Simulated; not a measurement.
Base system: SnS2 in the CdI2 type structure (space group P-3m1, No. 164; layered, stacked along the Cartesian z axis).

```xyz
3
Lattice="3.6609 0.0000 0.0000 -1.8304 3.1704 0.0000 0.0000 0.0000 5.9642" Properties=species:S:1:pos:R:3 pbc="T T T"
Sn     0.0000     0.0000     0.0000
S      0.0000     2.1136     1.4645
S      1.8304     1.0568     4.4997
```

Cartesian axes are those of the cell as printed.

Calculations: DFT with r2SCAN+rVV10, PAW potentials and a 500 eV plane-wave cutoff, spin-orbit coupling left out.

Before the change:

The volume per atom is 23.07 Å³, the gap character comes out as indirect, Γ → L–M (33 % along) and the band gap comes out as 1.76 eV.

Now apply this change: compressive biaxial strain of 1.95 % in the plane normal to [001], as in epitaxy on a mismatched substrate; the out-of-plane cell vector and the atoms relax.

What does the calculation give for the volume per atom, gap character and band gap after the change?

The volume per atom decreases by 0.558 Å³ (23.07 Å³ → 22.52 Å³); the gap character changes from indirect, Γ → L–M (33 % along) to indirect, k = (0, 0.100, 0.167) in the run's primitive reciprocal basis → L–M (33 % along); the band gap rises by 0.047 eV, from 1.76 eV to 1.80 eV.

No phonon test of stability was made.
